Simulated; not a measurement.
Unnamed-code run on ZrO2 (P2_1/c, 12 atoms in the cell): self-consistent single point.

Method: PBE-D4, PAW files (plane waves; the unnamed code).

```
ZrO2
1.0
    5.13801     0.00000     0.00000
    0.00000     5.21190     0.00000
   -0.87116     0.00000     5.24127
Zr O
4 8
Cartesian
  3.02977   4.99222   4.14270
  1.23709   0.21968   1.09857
  0.80151   2.38627   3.71921
  3.46534   2.82563   1.52207
 -0.37951   0.86669   4.42274
  4.64636   4.34522   0.81853
  4.21078   3.47264   3.43917
  0.05607   1.73926   1.80211
  2.81086   1.34165   0.11216
  1.45600   3.87025   5.12911
  1.89157   3.94760   2.50847
  2.37528   1.26430   2.73280
```

Reference input (self-consistent single point, DFT, PBE, plane waves, PAW files): kpoints.mp_grid.grid = 5 5 4; hamiltonian.xc = pbe; hamiltonian.pseudopotentials = {kind: paw} (the program's default PAW files); scf.occupations.method = fixed. This run's input differs from it in these lines:

```diff
@@ -24,2 +24,3 @@
   xc: pbe
+  dispersion: d4
   pseudopotentials:
```

The program printed (abridged):

```
SCF iter   1: F=—  HF=-21299.112529 eV  |F-HF|=—  |Δ(HF+E_count)|=         —  Δρ=5.71e-2  dr2=4.53e0  ethr=3.10e-3  ⟨swp⟩=3.5  Hψ=6572  notcnv=0  defer=270
all-band conjugate gradients solve this SCF's bands
preconditioner: auto → Resta (q_TF=auto, 2.561 Å⁻¹)
SCF iter   2: F=—  HF=-21298.673867 eV  |F-HF|=—  |Δ(HF+E_count)|=   4.39e-1  Δρ=3.30e-2  dr2=1.26e0  ethr=3.10e-3  ⟨swp⟩=2.0  Hψ=3056  notcnv=0  defer=308
   [... lines left out ...]
SCF iter   6: F=—  HF=-21298.617725 eV  |F-HF|=—  |Δ(HF+E_count)|=   6.54e-4  Δρ=5.47e-4  dr2=3.81e-4  ethr=7.31e-6  ⟨swp⟩=2.0  Hψ=2912  notcnv=0  defer=330
SCF iter   7: F=—  HF=-21298.618226 eV  |F-HF|=—  |Δ(HF+E_count)|=   5.01e-4  Δρ=1.15e-4  dr2=1.74e-5  ethr=3.97e-7  ⟨swp⟩=2.3  Hψ=2957  notcnv=0  defer=329
SCF iter   8: F=—  HF=-21298.618212 eV  |F-HF|=—  |Δ(HF+E_count)|=   1.42e-5  Δρ=2.30e-5  dr2=7.42e-7  ethr=1.81e-8  ⟨swp⟩=2.2  Hψ=2944  notcnv=0  defer=206
SCF iter   9: F=-21298.618213 eV  HF=-21298.618213 eV  |F-HF|=1.74e-8  |Δ(HF+E_count)|=   1.33e-6  Δρ=4.81e-6  dr2=2.93e-8  ethr=1.04e-10  ⟨swp⟩=14.5  Hψ=10882  notcnv=0
SCF 1 converged in 9 iterations: F = -21298.618213 eV  dr2 = 2.93e-8
Free energy (F): -21298.618213 eV
Internal energy: -21298.618213 eV  (E = F + TS)
E sigma→0 (E₀):  -21298.618213 eV
Fermi energy:    10.488714 eV
--- Forces (eV/Å), atoms counted from 1 ---
  atom   1  Zr    -0.04263067    -0.00949708    -0.04405134
  atom   2  Zr     0.04263067     0.00949708     0.04405134
  atom   3  Zr     0.04263067    -0.00949708     0.04405134
  atom   4  Zr    -0.04263067     0.00949708    -0.04405134
  atom   5  O     -0.02141337     0.00873873    -0.04999699
  atom   6  O      0.02141337    -0.00873873     0.04999699
  atom   7  O      0.02141337     0.00873873     0.04999699
  atom   8  O     -0.02141337    -0.00873873    -0.04999699
  atom   9  O      0.04684752     0.00735884     0.00996158
   [... lines left out ...]
  atom  12  O      0.04684752    -0.00735884     0.00996158
--- Stress (GPa, compression-positive) ---
        2.210045      -0.000000       0.146475
       -0.000000       2.171503      -0.000000
        0.146476      -0.000000       2.097195
  P = ⅓ Tr σ = 2.1596 GPa (21.596 kbar)
  The stress holds the Pulay correction. Without it, at fixed plane waves, as pw.x and ABINIT print it: P = 1.7719 GPa
```

The run converged in 9 iterations. Against the reference run the pressure goes from 5.61 to 2.16 GPa, the largest force goes from 0.091 to 0.062 eV/Å and the gap on the mesh stays at 3.731 eV.

The starting cell comes from a database of computed structures (which also holds hypothetical and non-ambient phases and stackings), without a prior relaxation at this level. Its lattice was rescaled by a random factor within 2.5 % of one. The unnamed code's pressure includes its estimate of the finite-basis (Pulay) stress.

Keys are those of the unnamed code.
